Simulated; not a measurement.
Input for antipolar orthorhombic HfO2 with one O vacancy, 48 sites:

Input:
```yaml
crystal:
  lattice:
    - [10.2115955, 0.0, 0.0]
    - [0.0, 10.0934914, 0.0]
    - [0.0, 0.0, 5.268725]
  atoms:
    - { symbol: Hf, position: [0.385405776, 0.099579192, 0.449884633] }
    - { symbol: Hf, position: [0.87912673, 0.115754482, 0.465897522] }
    - { symbol: Hf, position: [0.120379513, 0.884790703, 0.53290627] }
    - { symbol: Hf, position: [0.626074406, 0.884071877, 0.538394573] }
    - { symbol: Hf, position: [0.371980092, 0.878781867, 0.958780874] }
    - { symbol: Hf, position: [0.873572996, 0.885659441, 0.966687839] }
    - { symbol: Hf, position: [0.128036948, 0.118104007, 0.033810048] }
    - { symbol: Hf, position: [0.630988018, 0.115626934, 0.031931464] }
    - { symbol: Hf, position: [0.113338043, 0.390310069, 0.52970684] }
    - { symbol: Hf, position: [0.629241528, 0.38462739, 0.539398551] }
    - { symbol: Hf, position: [0.369218415, 0.617168781, 0.471351616] }
    - { symbol: Hf, position: [0.868498718, 0.620521774, 0.465759683] }
    - { symbol: Hf, position: [0.120102768, 0.616776919, 0.036572099] }
    - { symbol: Hf, position: [0.622769655, 0.618030416, 0.034296867] }
    - { symbol: Hf, position: [0.386025931, 0.390358245, 0.995164083] }
    - { symbol: Hf, position: [0.875408375, 0.384388112, 0.965954199] }
    - { symbol: O, position: [0.4979534, 0.479719009, 0.271120805] }
    - { symbol: O, position: [0.994622584, 0.480723874, 0.260153073] }
    - { symbol: O, position: [-0.000758642, 0.525896705, 0.740356854] }
    - { symbol: O, position: [0.501036191, 0.523108158, 0.746717531] }
    - { symbol: O, position: [0.253642191, 0.497434129, 0.757897181] }
    - { symbol: O, position: [0.7503231, 0.521376991, 0.760623822] }
    - { symbol: O, position: [0.245925192, 0.477911809, 0.247219951] }
    - { symbol: O, position: [0.746075582, 0.478118346, 0.237753047] }
    - { symbol: O, position: [0.251424521, 0.027538998, 0.7292083] }
    - { symbol: O, position: [0.751398034, 0.022942106, 0.740268664] }
    - { symbol: O, position: [0.25273565, 0.976001223, 0.24937516] }
    - { symbol: O, position: [0.751253689, 0.978877869, 0.261959675] }
    - { symbol: O, position: [0.002353011, 0.980667274, 0.240515142] }
    - { symbol: O, position: [0.502128677, 0.975380651, 0.236000183] }
    - { symbol: O, position: [0.501458198, 0.019390534, 0.759447648] }
    - { symbol: O, position: [1.001692166, 0.022558533, 0.763485867] }
    - { symbol: O, position: [0.812899577, 0.288336709, 0.630463258] }
    - { symbol: O, position: [0.186370049, 0.710799477, 0.371915765] }
    - { symbol: O, position: [0.686796923, 0.711771457, 0.370838987] }
    - { symbol: O, position: [0.434439929, 0.707872729, 0.128028174] }
    - { symbol: O, position: [0.94123519, 0.713830206, 0.13143832] }
    - { symbol: O, position: [0.063176937, 0.290199247, 0.866611087] }
    - { symbol: O, position: [0.556350407, 0.285366578, 0.865336984] }
    - { symbol: O, position: [0.0632805, 0.214597994, 0.367761819] }
    - { symbol: O, position: [0.557719288, 0.213803386, 0.363983786] }
    - { symbol: O, position: [0.438238723, 0.789859903, 0.622732318] }
    - { symbol: O, position: [0.938507403, 0.790432225, 0.630400874] }
    - { symbol: O, position: [0.191973232, 0.783437493, 0.861567326] }
    - { symbol: O, position: [0.689471945, 0.788179696, 0.870440693] }
    - { symbol: O, position: [0.312642868, 0.217512984, 0.141123405] }
    - { symbol: O, position: [0.811126671, 0.212669799, 0.131688283] }
basis:
  ecutwfc: 420
  ecutrho_ratio: 4
  xc_grid: 2
kpoints:
  mp_grid: { grid: [2, 2, 4] }
hamiltonian:
  xc: pbe
  dispersion: none
  pseudopotentials: { kind: paw }
scf:
  n_extra_bands: 37
  occupations: { method: fermi_dirac, width: 0.01 }
output:
  forces: true
  stress: true
  eigenstates: { kpoints: [[0, 0, 0]], e_range: [-4.0, 6.0], localisation: true }
relax:
  f_tol: 0.03
  max_steps: 100
  cell: { stress_tol: 0.15 }
```

Method: PBE (plane waves to 420 eV, PAW). Spin–orbit coupling is left out. Its k-point mesh 2×2×4, Fermi–Dirac width 0.01 eV.

Write the closing report of this run, without the band table and long remarks, to eight decimals at most.


```
SCF converged after 4 iterations
Free energy (F): -269214.476999 eV
Harris-Foulkes:  -269214.476999 eV  (|F-HF|=5.12e-9)
Internal energy: -269214.476999 eV  (E = F + TS)
E sigma→0 (E₀):  -269214.476999 eV
Fermi energy:    17.939896 eV
--- Per-component energies (eV) ---
  E_band       = 183.061933
  E_kinetic    = 12158.666615
  E_local      = -95276.782289  (includes V_loc(G=0)·N_el)
  E_nonlocal   = -18403.783658
  E_hartree    = 43588.227995
  E_xc         = -7085.087044
  E_vxc        = -7175.218926  (∫ρ·V_xc dr)
  E_paw        = -115730.495789  (= ΣΔE_a)
  E_vpaw       = 21703.647114  (= ΣTr[D̂ρ^β])
  E_aug_tail   = 0.076326  (compensation charges beyond the density's cutoff)
  E_ewald      = -88465.299154
  E_smearing   = 0.000000  (= −TS)
  E_closure    = 0.000000  (closes the sum)
  Σ components = -269214.476999   (vs F -269214.476999, Δ=0.00e0)
--- Forces (eV/Å), atoms counted from 1 ---
  atom   1  Hf    -0.00157458     0.00024135     0.00213994
  atom   2  Hf    -0.00319740     0.00059959    -0.00024038
  atom   3  Hf     0.00617474     0.00232673     0.00126251
  atom   4  Hf    -0.00451765    -0.00148125     0.00027969
  atom   5  Hf     0.00025046    -0.00146399    -0.00206163
  atom   6  Hf     0.00155364     0.00062497    -0.00141191
  atom   7  Hf     0.00835597     0.00266386    -0.00092983
  atom   8  Hf    -0.00648168    -0.00017657    -0.00063043
  atom   9  Hf     0.00480978    -0.00110130     0.00289176
  atom  10  Hf     0.00280123     0.00194723    -0.00136197
  atom  11  Hf    -0.00332439     0.00308495    -0.00002429
  atom  12  Hf     0.00251709    -0.00317444    -0.00071815
  atom  13  Hf     0.00448861    -0.00390143    -0.00141152
  atom  14  Hf    -0.00403748     0.00297801     0.00120182
  atom  15  Hf    -0.00182274    -0.00084096    -0.00245522
  atom  16  Hf     0.00319016     0.00378928     0.00003589
  atom  17  O      0.00102744    -0.00531040    -0.00126257
  atom  18  O     -0.00352642     0.00171277    -0.00131728
  atom  19  O     -0.00415159     0.00272592     0.00051010
  atom  20  O      0.00216519    -0.00412622     0.00068340
  atom  21  O      0.00112729     0.00358968    -0.00104551
  atom  22  O      0.00085082     0.00068503     0.00085304
  atom  23  O      0.00148472     0.00353641     0.00354517
  atom  24  O      0.00158622    -0.00037121    -0.00140397
  atom  25  O     -0.00060942    -0.00010217     0.00339088
  atom  26  O      0.00239395     0.00409583    -0.00151407
  atom  27  O     -0.00067007    -0.00108499    -0.00321518
  atom  28  O      0.00178227     0.00033837     0.00118957
  atom  29  O     -0.00359172    -0.00486177     0.00145834
  atom  30  O      0.00444990    -0.00115838    -0.00026967
  atom  31  O      0.00460679    -0.00036868    -0.00127879
  atom  32  O     -0.00467381    -0.00129274    -0.00065681
  atom  33  O      0.00354243    -0.00292867    -0.00028341
  atom  34  O     -0.00571047     0.00110048     0.00141541
  atom  35  O      0.00246158    -0.00019292     0.00187958
  atom  36  O      0.00005421     0.00021034    -0.00256790
  atom  37  O     -0.00278513     0.00121368     0.00202374
  atom  38  O     -0.00234804    -0.00173370     0.00283575
  atom  39  O     -0.00334447    -0.00065304    -0.00162586
  atom  40  O     -0.00344999    -0.00343306     0.00088177
  atom  41  O     -0.00182821     0.00255819    -0.00015195
  atom  42  O     -0.00138396     0.00004718    -0.00123210
  atom  43  O     -0.00210231     0.00069230    -0.00133237
  atom  44  O     -0.00313990     0.00105720    -0.00098020
  atom  45  O      0.00136652     0.00065239     0.00032122
  atom  46  O      0.00192753    -0.00449088     0.00123304
  atom  47  O      0.00332581     0.00176765     0.00134577
  max |Σ_I F_I| component: 2.29e-5 eV/Å
--- Stress (GPa, compression-positive) ---
       -0.007458      -0.011129       0.013250
       -0.011129      -0.033194       0.002394
        0.013250       0.002394      -0.025378
  P = ⅓ Tr σ = -0.0220 GPa (-0.220 kbar)
--- Relaxed structure (6 steps of the walk, 6 accepted, 1 SCFs on fresh bases) ---
  F+E_penalty+E_count = -269214.47699891 eV   max|allowed force component| = 8.355e-3 eV/Å   (the final SCF, on the basis selected at the relaxed cell)
  cell:  # Å, volume = 541.8505 Å³
    - [10.20765075, -0.01653749, 0.01723453]
    - [-0.01634623, 10.08288504, 0.00375100]
    - [0.00889224, 0.00195799, 5.26467154]
  atoms:
    - { symbol: Hf, position: [0.37738639, 0.11562510, 0.46700469] }
    - { symbol: Hf, position: [0.87768224, 0.11604250, 0.46416118] }
    - { symbol: Hf, position: [0.12315168, 0.88461876, 0.53286937] }
    - { symbol: Hf, position: [0.62324487, 0.88422512, 0.53641756] }
    - { symbol: Hf, position: [0.37322598, 0.88354116, 0.96503392] }
    - { symbol: Hf, position: [0.87381559, 0.88456028, 0.96386450] }
    - { symbol: Hf, position: [0.12833104, 0.11767859, 0.03155640] }
    - { symbol: Hf, position: [0.62804471, 0.11491508, 0.03647137] }
    - { symbol: Hf, position: [0.12460472, 0.38453242, 0.53432366] }
    - { symbol: Hf, position: [0.62310548, 0.38350534, 0.53708860] }
    - { symbol: Hf, position: [0.37248294, 0.61439542, 0.46481812] }
    - { symbol: Hf, position: [0.87215068, 0.61576886, 0.46387920] }
    - { symbol: Hf, position: [0.12275481, 0.61452615, 0.03506406] }
    - { symbol: Hf, position: [0.62304249, 0.61578353, 0.03621746] }
    - { symbol: Hf, position: [0.37787752, 0.38382198, 0.96508473] }
    - { symbol: Hf, position: [0.87485547, 0.38506292, 0.96282162] }
    - { symbol: O, position: [0.49867105, 0.47873833, 0.26155616] }
    - { symbol: O, position: [0.99771494, 0.47725721, 0.25987889] }
    - { symbol: O, position: [0.00034647, 0.52427646, 0.73817240] }
    - { symbol: O, position: [0.50022706, 0.52363896, 0.74088608] }
    - { symbol: O, position: [0.25074645, 0.51517670, 0.75984758] }
    - { symbol: O, position: [0.74981197, 0.52260580, 0.76045016] }
    - { symbol: O, position: [0.24842390, 0.47734661, 0.23917219] }
    - { symbol: O, position: [0.74765976, 0.47726001, 0.23828456] }
    - { symbol: O, position: [0.24997199, 0.02424764, 0.73666314] }
    - { symbol: O, position: [0.74944305, 0.02274027, 0.73890079] }
    - { symbol: O, position: [0.25174070, 0.97793851, 0.25931741] }
    - { symbol: O, position: [0.75170220, 0.97749546, 0.26185108] }
    - { symbol: O, position: [0.00206708, 0.97786560, 0.23593863] }
    - { symbol: O, position: [0.50115639, 0.97782710, 0.24028157] }
    - { symbol: O, position: [0.49893927, 0.02277861, 0.76319768] }
    - { symbol: O, position: [0.99994731, 0.02290496, 0.75968018] }
    - { symbol: O, position: [0.81162180, 0.28902381, 0.62683270] }
    - { symbol: O, position: [0.18748441, 0.71044968, 0.37227974] }
    - { symbol: O, position: [0.68808757, 0.71145526, 0.37275601] }
    - { symbol: O, position: [0.43754887, 0.71102249, 0.12822621] }
    - { symbol: O, position: [0.93835451, 0.71104088, 0.12640228] }
    - { symbol: O, position: [0.06209332, 0.29067136, 0.87213985] }
    - { symbol: O, position: [0.56258416, 0.28931725, 0.87906378] }
    - { symbol: O, position: [0.06452016, 0.21001830, 0.37318776] }
    - { symbol: O, position: [0.56243010, 0.20941672, 0.37513266] }
    - { symbol: O, position: [0.43799490, 0.78856637, 0.62739672] }
    - { symbol: O, position: [0.93772657, 0.78974836, 0.62562176] }
    - { symbol: O, position: [0.18878937, 0.78784338, 0.86997672] }
    - { symbol: O, position: [0.68793335, 0.78955134, 0.87323330] }
    - { symbol: O, position: [0.31286474, 0.21326133, 0.13263701] }
    - { symbol: O, position: [0.81330106, 0.21077836, 0.12728973] }
```

Cost: around 20 core-minutes (rough).
